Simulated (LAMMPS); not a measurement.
MD of InP at zero pressure, 1728 atoms, as a liquid; each row is its own run.

Computed with classical MD, pair style vashishta, file InP.vashishta; code LAMMPS.

```csv
T (K),volume (Å³/atom)
940,27.879
1080,28.289
1350,29.326
1490,30.096
1690,30.925
1760,31.258
1890,31.945
2160,33.548
```

Task: Fit a straight line, y = a + b x, to these rows (x is the first column, y the second) and predict the run at x = 1220.

Result: Least squares gives a = 23.303 and b = 0.004599. At x = 1220 the fit predicts 28.914 Å³/atom. The run itself gave 28.964 ± 0.010 Å³/atom, so the fit is 0.17 % low.

Caution: real InP contracts on melting, but this potential makes the liquid much less dense than the crystal (25.26 Å³/atom at 0 K), so these volumes are too large for the real melt.

Caution: the real compound melts congruently only under the pressure of its own vapour and loses its more volatile element when open.

Caution (rows 940; 1080; 1220): this liquid lies under the melting point of about 1320 K that InP.vashishta gives, so it is undercooled.
